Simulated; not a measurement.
Structure of amorphous Co$_{24}$Ti$_{24}$ (periodic cell): The frame is taken from the quench, at a set temperature of 300 K (mean kinetic temperature of the stretch 300 K), run with the CHGNet potential and a short-range wall. The volume is set by the preparation, not predicted. It is a model cell: composition and starting density were chosen by hand, and all elements were melted together. The stretch lasted under a few ps.

```
CELL_PARAMETERS angstrom
      8.87245     0.00000     0.00000
      0.00000     8.87245     0.00000
      0.00000     0.00000     8.87245
ATOMIC_POSITIONS crystal
  Co 0.78965 0.70968 0.65362
  Co 0.93004 0.13153 0.68906
  Co 0.90302 0.05165 0.19531
  Co 0.37790 0.38502 0.75040
  Co 0.18334 0.05378 0.72585
  Co 0.34743 0.97299 0.27461
  Co 0.58339 0.28207 0.40599
  Co 0.73046 0.84574 0.99182
  Co 0.87758 0.32172 0.92257
  Co 0.38797 0.84365 0.70875
  Co 0.69476 0.10420 0.95492
  Co 0.19919 0.82871 0.90207
  Co 0.69878 0.51816 0.51841
  Co 0.19616 0.50197 0.28201
  Co 0.88378 0.54101 0.16822
  Co 0.21168 0.75294 0.46580
  Co 0.56524 0.35396 0.94859
  Co 0.20125 0.07583 0.05629
  Co 0.39092 0.69736 0.25043
  Co 0.59154 0.54071 0.29365
  Co 0.93071 0.43061 0.65329
  Co 0.61069 0.61709 0.03798
  Co 0.09991 0.52995 0.01081
  Co 0.82736 0.94955 0.47852
  Ti 0.55539 0.61660 0.76520
  Ti 0.51832 0.78676 0.47099
  Ti 0.75974 0.74911 0.24915
  Ti 0.38054 0.10436 0.54700
  Ti 0.96092 0.99977 0.94699
  Ti 0.71803 0.33873 0.15650
  Ti 0.96892 0.59342 0.44914
  Ti 0.83400 0.22067 0.43628
  Ti 0.13944 0.29653 0.83677
  Ti 0.14245 0.30796 0.52111
  Ti 0.11898 0.77083 0.18949
  Ti 0.02021 0.86581 0.63560
  Ti 0.66740 0.30364 0.70463
  Ti 0.42549 0.85227 0.02325
  Ti 0.19672 0.60918 0.73498
  Ti 0.40504 0.49776 0.48490
  Ti 0.41193 0.13013 0.89275
  Ti 0.88276 0.64905 0.90397
  Ti 0.66285 0.94272 0.72009
  Ti 0.34221 0.53033 0.02425
  Ti 0.11723 0.00975 0.36787
  Ti 0.38515 0.26740 0.22984
  Ti 0.04496 0.28410 0.15017
  Ti 0.62963 0.03337 0.20525
```

Calculation: PBE, scalar-relativistic without spin-orbit coupling (plane waves to 420 eV, PAW). Sampling: one k-point at (1/4, 1/4, 1/4); Fermi-Dirac width 0.1 eV; collinear spin, started from moments on atoms; no Hubbard U, moments started parallel, and no other order was tried (at the end a net moment of 0.9 μB, with unpaired spins of both signs, a broken-symmetry state; no other order was tried). One k-point is coarse where levels lie close to the Fermi energy, as here: forces can move by some tenths of an eV/Å on a denser mesh.

What static pressure (without the ions' kinetic part) does the frame have on this sampling and cutoff?

-5.89 GPa

Give the forces on the atoms.


```tsv
atom	Fx	Fy	Fz
Co1	0.58	0.32	-0.22
Co2	-0.95	0.93	-0.08
Co3	-0.54	-0.31	0.60
Co4	-0.48	-0.06	-0.75
Co5	0.89	-0.06	0.30
Co6	0.74	-0.45	0.32
Co7	-0.28	-0.20	0.12
Co8	-0.18	0.24	-0.06
Co9	-0.16	0.25	0.22
Co10	0.13	0.37	-0.45
Co11	-0.01	0.92	-0.36
Co12	-1.02	-0.68	0.09
Co13	-0.50	-0.61	0.32
Co14	-0.25	-0.34	0.49
Co15	0.72	0.04	0.59
Co16	0.48	-0.07	-0.30
Co17	-0.15	0.21	-0.19
Co18	0.09	-0.08	0.35
Co19	0.10	0.33	-0.39
Co20	-0.23	-0.47	-0.37
Co21	0.19	-0.15	0.52
Co22	-0.08	-0.51	0.23
Co23	-0.73	0.38	-0.84
Co24	-0.72	-0.43	-0.77
Ti25	-0.16	0.43	0.56
Ti26	0.33	0.78	0.33
Ti27	0.37	0.61	0.04
Ti28	0.91	-0.25	-0.24
Ti29	0.18	0.50	-0.92
Ti30	-0.06	-0.43	-0.28
Ti31	0.60	-0.24	-0.16
Ti32	0.69	0.02	-0.01
Ti33	-0.41	0.17	0.51
Ti34	-0.34	0.46	-0.05
Ti35	-0.04	-0.46	-1.23
Ti36	-0.17	-0.23	0.74
Ti37	0.30	-0.31	0.15
Ti38	0.72	-0.62	-0.13
Ti39	-0.04	-0.32	-0.67
Ti40	-0.57	-0.47	0.24
Ti41	0.50	0.13	-0.11
Ti42	-0.13	-0.50	-0.37
Ti43	0.32	0.43	0.31
Ti44	0.87	-0.20	-0.04
Ti45	-0.62	1.16	0.72
Ti46	-0.82	-0.43	-0.06
Ti47	0.50	0.01	0.33
Ti48	-0.57	0.17	0.97
```
(forces in eV/Å)
